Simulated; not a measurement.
## SiSe2: response to strain

Start from SiSe₂ (space group Ibam, No. 72; a = 6.241 Å, b = 9.999 Å, c = 5.878 Å; made of chains). Axes: x, y, z lie along a, b, c of the conventional cell.

Strains are applied to the cell and any free atomic positions relax; under biaxial strain the out-of-plane vector relaxes too; under stress the whole cell relaxes.

All numbers come from plane-wave PAW DFT at the r2SCAN level (unnamed code 500 eV), no spin-orbit coupling.

Notes on the quantities. energy relative to the base: free energy F; pressure: mean of the normal stresses, compression positive.

| case | width of the top valence band | energy relative to the base | pressure |
|---|---|---|---|
| base | 0.78 eV | 0 meV/atom | 0.00 GPa |
| biaxial strain −1.21 %, plane normal [001], relaxed out of plane | 0.80 eV | +0.4 meV/atom | 0.11 GPa |
| biaxial strain −0.68 %, plane normal [001], relaxed out of plane | 0.79 eV | +0.1 meV/atom | 0.06 GPa |
| biaxial strain −0.31 %, plane normal [001], relaxed out of plane | 0.78 eV | 0.0 meV/atom | 0.03 GPa |
| biaxial strain +1.10 %, plane normal [001], relaxed out of plane | 0.76 eV | +0.3 meV/atom | -0.08 GPa |
| isotropic strain −0.47 % | 0.78 eV | +0.3 meV/atom | 0.21 GPa |
| uniaxial strain ε_xx = +4.20 % | 0.73 eV | +0.9 meV/atom | -0.11 GPa |
| uniaxial strain ε_zz = −2.04 % | 0.73 eV | +3.7 meV/atom | 0.65 GPa |
| uniaxial stress, 1 GPa tension along z | 0.79 eV | +1.1 meV/atom | – |

A biaxial case was relaxed in a doubled cell and then solved in the primitive one. The levels and masses belong to the bands next to the band gap. Beyond what the load breaks, stability against distortions was not tested. No dispersion term is included, though the crystal is made of layers, chains or molecules, so its spacings can come out too wide.
